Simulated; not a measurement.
Defect: interstitial C in diamond, charge state +2. Calculation: PBE, PAW (plane waves to 420 eV).

Settings: 64 host sites, the relaxed PBE lattice, a 2×2×2 k-point mesh shifted by half a step, smearing 0.01 eV, spin-restricted, no image-charge correction. Energies are static. The host's phase is taken as given; its stability against other phases was not computed. The charge state is imposed; whether it is stable for some Fermi level was not computed. Sites that were not tried may lie lower.

Barriers: single points on a 3×3×3 k-point mesh shifted by half a step at the bands' geometries.

Relaxed starting cell (atoms counted from 1):

```yaml
crystal:
  lattice:
    - [7.14310, 0.00000, 0.00000]
    - [0.00000, 7.14310, 0.00000]
    - [0.00000, 0.00000, 7.14310]
  atoms:
    - { symbol: C, position: [0.00060, 0.91151, 0.25056] }
    - { symbol: C, position: [0.00055, 0.00158, 0.75052] }
    - { symbol: C, position: [0.00055, 0.50159, 0.25052] }
    - { symbol: C, position: [0.00055, 0.50159, 0.75053] }
    - { symbol: C, position: [0.50056, 0.00158, 0.25052] }
    - { symbol: C, position: [0.50056, 0.00159, 0.75053] }
    - { symbol: C, position: [0.50056, 0.50159, 0.25052] }
    - { symbol: C, position: [0.50055, 0.50159, 0.75052] }
    - { symbol: C, position: [0.12813, 0.38198, 0.12294] }
    - { symbol: C, position: [0.12671, 0.37908, 0.62936] }
    - { symbol: C, position: [0.13361, 0.85214, 0.11746] }
    - { symbol: C, position: [0.12450, 0.87666, 0.62528] }
    - { symbol: C, position: [0.62171, 0.37908, 0.12436] }
    - { symbol: C, position: [0.62503, 0.37599, 0.62604] }
    - { symbol: C, position: [0.62580, 0.87666, 0.12657] }
    - { symbol: C, position: [0.62549, 0.87669, 0.62559] }
    - { symbol: C, position: [0.00261, 0.26208, 0.99309] }
    - { symbol: C, position: [0.99849, 0.26206, 0.50794] }
    - { symbol: C, position: [0.99849, 0.74109, 0.99310] }
    - { symbol: C, position: [0.00262, 0.74109, 0.50796] }
    - { symbol: C, position: [0.49977, 0.25111, 0.00004] }
    - { symbol: C, position: [0.50133, 0.25111, 0.50101] }
    - { symbol: C, position: [0.50134, 0.75206, 0.00004] }
    - { symbol: C, position: [0.49978, 0.75206, 0.50101] }
    - { symbol: C, position: [0.13359, 0.15100, 0.38356] }
    - { symbol: C, position: [0.12451, 0.12650, 0.87576] }
    - { symbol: C, position: [0.12814, 0.62118, 0.37811] }
    - { symbol: C, position: [0.12671, 0.62409, 0.87169] }
    - { symbol: C, position: [0.62580, 0.12650, 0.37448] }
    - { symbol: C, position: [0.62550, 0.12648, 0.87547] }
    - { symbol: C, position: [0.62172, 0.62409, 0.37668] }
    - { symbol: C, position: [0.62503, 0.62718, 0.87500] }
    - { symbol: C, position: [0.24925, 0.00090, 0.00185] }
    - { symbol: C, position: [0.24922, 0.00226, 0.49919] }
    - { symbol: C, position: [0.25278, 0.50274, 0.99830] }
    - { symbol: C, position: [0.25278, 0.50043, 0.50275] }
    - { symbol: C, position: [0.75188, 0.00226, 0.00185] }
    - { symbol: C, position: [0.75187, 0.00090, 0.49922] }
    - { symbol: C, position: [0.74832, 0.50042, 0.99829] }
    - { symbol: C, position: [0.74833, 0.50274, 0.50275] }
    - { symbol: C, position: [0.37939, 0.37908, 0.37668] }
    - { symbol: C, position: [0.37607, 0.37598, 0.87500] }
    - { symbol: C, position: [0.37531, 0.87666, 0.37447] }
    - { symbol: C, position: [0.37562, 0.87669, 0.87546] }
    - { symbol: C, position: [0.87297, 0.38198, 0.37811] }
    - { symbol: C, position: [0.87439, 0.37908, 0.87168] }
    - { symbol: C, position: [0.86749, 0.85214, 0.38357] }
    - { symbol: C, position: [0.87660, 0.87666, 0.87577] }
    - { symbol: C, position: [0.25797, 0.26206, 0.24846] }
    - { symbol: C, position: [0.25104, 0.25111, 0.75130] }
    - { symbol: C, position: [0.25799, 0.74109, 0.25259] }
    - { symbol: C, position: [0.25104, 0.75206, 0.74975] }
    - { symbol: C, position: [0.74312, 0.26208, 0.25258] }
    - { symbol: C, position: [0.75007, 0.25111, 0.74974] }
    - { symbol: C, position: [0.74313, 0.74109, 0.24846] }
    - { symbol: C, position: [0.75007, 0.75206, 0.75131] }
    - { symbol: C, position: [0.37531, 0.12649, 0.12657] }
    - { symbol: C, position: [0.37562, 0.12648, 0.62559] }
    - { symbol: C, position: [0.37940, 0.62409, 0.12436] }
    - { symbol: C, position: [0.37607, 0.62719, 0.62604] }
    - { symbol: C, position: [0.86750, 0.15102, 0.11747] }
    - { symbol: C, position: [0.87660, 0.12649, 0.62528] }
    - { symbol: C, position: [0.87296, 0.62118, 0.12293] }
    - { symbol: C, position: [0.87439, 0.62409, 0.62937] }
    - { symbol: C, position: [0.00053, 0.09157, 0.25051] }
```
Cell charge +2.

End state 1 differs by these moves (Å; atoms that move under 0.08 Å are left out):

```
atom  element     Δx     Δy     Δz
----  -------  -----  -----  -----
1           C  -0.06   0.47  -0.06
11          C  -0.04   0.10   0.00
12          C  -0.01  -0.08   0.05
17          C  -0.01  -0.08   0.05
18          C  -0.04   0.10   0.00
25          C  -0.06   0.47  -0.06
34          C   0.07  -0.18   0.07
43          C   0.05  -0.08  -0.01
47          C   0.00   0.10  -0.04
49          C   0.00   0.10  -0.04
53          C   0.05  -0.08  -0.01
61          C   0.07  -0.18   0.07
65          C   0.89  -0.40   0.89
```

What is the computed forward and backward barriers to end state 1 (PBE, PAW)?

forward 1.49 eV, backward 1.49 eV; at the saddle point atom 65 has neighbours C at 1.23, C at 1.26, C at 1.89, 2 C at 2.07, 2 C at 2.14 Å. The saddle point's order was not checked, and it lies on a symmetry element of the cell, where a band can be held.
